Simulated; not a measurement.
Base system: Si in the diamond structure (space group Fd-3m, No. 227; a = 5.470 Å).

The other end (x = 1) is Sn in the diamond structure (space group Fd-3m, No. 227): 36.87 Å³/atom, gap zero.

Level of theory: PBE, no spin-orbit coupling, earlier PAW set.

Sn replaces a fraction x of Si; each row is one arrangement (x, atoms in the cell, starting space group or random), fully relaxed.

One change was made to it. Results:

The band gap becomes zero (base: 0.61 eV); the mixing energy comes out as +0.18 eV/atom (to 0.01 eV only: unlike meshes or grids); the deviation of the volume from the linear (Vegard-type) interpolation comes out as -2.5 %; the shortest interatomic distance falls by 0.010 Å, from 2.369 Å to 2.359 Å.

**Question.** Which of these changes matches the shifts?
A. x(Sn) = 0.5, 8 atoms, R3m (arrangement A)
B. x(Sn) = 0.75, 8 atoms, C2/m
C. x(Sn) = 0.625, 8 atoms, Amm2

**Answer.** A, x(Sn) = 0.5, 8 atoms, R3m (arrangement A). For comparison, the shortest interatomic distance in the other runs: x(Sn) = 0.625, 8 atoms, Amm2 gives 2.525 Å; x(Sn) = 0.75, 8 atoms, C2/m gives 2.550 Å.

Each cell is one ordered arrangement of few atoms, which overstates ordering effects compared with a random alloy. Stability against distortions was not tested. All final runs are without spin polarisation. The zero or small gap of Sn5Si3 can change with the level of theory.
